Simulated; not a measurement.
## By hand: formation energy of BiP (Cmc2₁) from the elements

We look at the formation energy of BiP (Cmc2₁) from the elements. Reaction: P (black phosphorus) + Bi (R-3m) → BiP (Cmc2₁). A negative value means that the right-hand side lies lower. The value is per atom of the solid.

BiP (Cmc2₁), 4 atoms in the cell; this is a structure built by hand that this text hasn't matched to a measured one. Conventional cell: a = 4.0254 Å, b = 11.4256 Å, c = 4.3535 Å, α = β = γ = 90.00°.

Setting: static, neutral cells (PAW) whose structures rest at the PBE+D3(BJ) level. The program runs with its default PAW set. Other levels take these structures. The lattices are those relaxed with PBE+D3(BJ), so at other levels the solids can be strained, which adds to the spread. The PBE runs carried a D3(BJ) dispersion term, which is taken off here; the LDA runs had none. The runs are scalar-relativistic, without spin-orbit coupling.

Total energies of the cells in eV, at zero smearing width. They compare only within one column; the weights balance every element.

| cell | atoms | weight | PBE | LDA |
|---|---|---|---|---|
| BiP (Cmc2₁) | 4 | +2 | -26303.88372 | -25623.08954 |
| P (black phosphorus) | 4 | −1 | -3022.56607 | -2903.83067 |
| Bi (R-3m) | 2 | −2 | -24793.06748 | -24171.70937 |

PBE: 2 × (-26303.88372) − (-3022.56607) − 2 × (-24793.06748) = 0.934 eV; dividing by 8 atoms gives 0.12 eV/atom.

LDA: 2 × (-25623.08954) − (-2903.83067) − 2 × (-24171.70937) = 1.070 eV; dividing by 8 atoms gives 0.13 eV/atom.

What follows from the PBE value: A formula unit of BiP has 2 atoms, so it forms with 0.1167 × 2 = 0.233 eV, or 22.5 kJ/mol at 96.485 kJ/mol per eV.
